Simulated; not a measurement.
```
CELL_PARAMETERS angstrom
      4.10695     0.00000     0.00000
      0.00000     4.10695     0.00000
      0.00000     0.00000    32.35116
ATOMIC_POSITIONS crystal
  Sr 0.00000 0.00000 0.06042
  O  0.50000 0.50000 0.06442
  Sn 0.50000 0.50000 0.12731
  O  0.50000 0.00000 0.12946
  O  0.00000 0.50000 0.12946
  Sr 0.00000 0.00000 0.19005
  O  0.50000 0.50000 0.19124
  Sn 0.50000 0.50000 0.25461
  O  0.50000 0.00000 0.25461
  O  0.00000 0.50000 0.25461
  Sr 0.00000 0.00000 0.31916
  O  0.50000 0.50000 0.31797
  Sn 0.50000 0.50000 0.38190
  O  0.50000 0.00000 0.37975
  O  0.00000 0.50000 0.37975
  Sr 0.00000 0.00000 0.44879
  O  0.50000 0.50000 0.44480
  Sn 0.50000 0.50000 0.50963
  O  0.50000 0.00000 0.50470
  O  0.00000 0.50000 0.50470
  Na 0.00000 0.00000 0.57432
  O  0.50000 0.50000 0.57311
  Nb 0.50000 0.50000 0.63234
  O  0.50000 0.00000 0.63373
  O  0.00000 0.50000 0.63373
  Na 0.00000 0.00000 0.69351
  O  0.50000 0.50000 0.69405
  Nb 0.50000 0.50000 0.75461
  O  0.50000 0.00000 0.75461
  O  0.00000 0.50000 0.75461
  Na 0.00000 0.00000 0.81571
  O  0.50000 0.50000 0.81516
  Nb 0.50000 0.50000 0.87687
  O  0.50000 0.00000 0.87549
  O  0.00000 0.50000 0.87549
  Na 0.00000 0.00000 0.93490
  O  0.50000 0.50000 0.93610
  Sn 0.50000 0.50000 0.99959
  O  0.50000 0.00000 0.00452
  O  0.00000 0.50000 0.00452
```

Method: PBE (plane waves to 420 eV, PAW). Spin–orbit coupling is left out; the runs are not spin-polarised. Its k-point mesh 9×9×1, Fermi–Dirac width 0.05 eV.

Task: This cell holds two materials in layers. Name them, and give its gap.

Result: A (001) superlattice of 4 unit cells of SrSnO3 and 4 of NaNbO3 (both in the cubic perovskite type), in-plane lattice that of SrSnO3; the last plane of NaNbO3 is replaced by that of SrSnO3, so both interfaces are alike; the cell holds Sr4O24Sn5Na4Nb3 (SrSnO3 and NaNbO3 held in this type, which need not be the stable form; untilted and non-polar, as the cell's symmetry holds it, where a distortion can lie lower).
```
Property                                                                                                                                                                                Result
-------------------------------------------------------------------------  -------------------------------------------------------------------------------------------------------------------
strain of bulk NaNbO3 held on this lattice, in plane and along the normal                                                                                                +3.29 %, then -1.05 %
PBE gap of the superlattice by band count                                                                                            none: metallic, since Sn in place of Nb in the replaced plane leaves the cell one electron short of filled O 2p bands
band offsets                                                               not given, since the middle of a layer isn't like its bulk (the averaged potential bends, or planes rumple or pair)
```
